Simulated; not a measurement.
# Ga2O3, pressure series

The parent structure is Ga2O3 (space group C2/m, No. 12; a = 12.4552 Å, b = 3.0835 Å, c = 5.8776 Å, α = γ = 90.00°, β = 103.70°).

Cell and atoms are relaxed at each pressure. Between 15 and 22.5 GPa the structure changes abruptly within the same space group (a = 10.84 Å at 22.5 GPa), so the last two rows belong to a different structure from the rest.

The values are results of PBE, PAW, 420 eV (no spin-orbit coupling), not measurements.

| variant | width of the top valence band | smallest direct gap | gap character | shortest interatomic distance |
|---|---|---|---|---|
| base | 0.63 eV | 2.03 eV | indirect, k = (0.455, -0.455, -1/2) in the run's primitive reciprocal basis → Γ | 185.8 pm |
| pressure −2 GPa | 0.62 eV | 1.93 eV | indirect, k = (0.455, -0.455, -1/2) in the run's primitive reciprocal basis → Γ | 186.5 pm |
| pressure −1 GPa | 0.63 eV | 1.98 eV | indirect, k = (0.455, -0.455, -1/2) in the run's primitive reciprocal basis → Γ | ___ |
| pressure 0.9 GPa | 0.64 eV | 2.08 eV | indirect, k = (0.455, -0.455, -1/2) in the run's primitive reciprocal basis → Γ | 185.6 pm |
| pressure 2.1 GPa | 0.65 eV | 2.13 eV | indirect, k = (0.455, -0.455, -1/2) in the run's primitive reciprocal basis → Γ | 185.2 pm |
| pressure 4.5 GPa | ___ | 2.24 eV | indirect, k = (0.455, -0.455, -1/2) in the run's primitive reciprocal basis → Γ | 184.6 pm |
| pressure 9 GPa | 0.67 eV | 2.43 eV | – | 183.6 pm |
| pressure 15 GPa | 0.69 eV | 2.67 eV | – | 182.4 pm |
| pressure 22.5 GPa | 0.58 eV | ___ | indirect, M₂ → Γ | 183.2 pm |
| pressure 30 GPa | 0.67 eV | 3.05 eV | indirect, M₂ → Γ | 181.6 pm |

Task: What belongs in the blanks?

Result: 
- pressure −1 GPa, shortest interatomic distance: 186.2 pm
- pressure 4.5 GPa, width of the top valence band: 0.66 eV
- pressure 22.5 GPa, smallest direct gap: 2.86 eV

Load acts through the strain it causes; cell and atoms are relaxed under it. Stability against distortions was not tested. Apart from the structure reached on compression, no other phases were tried under pressure.
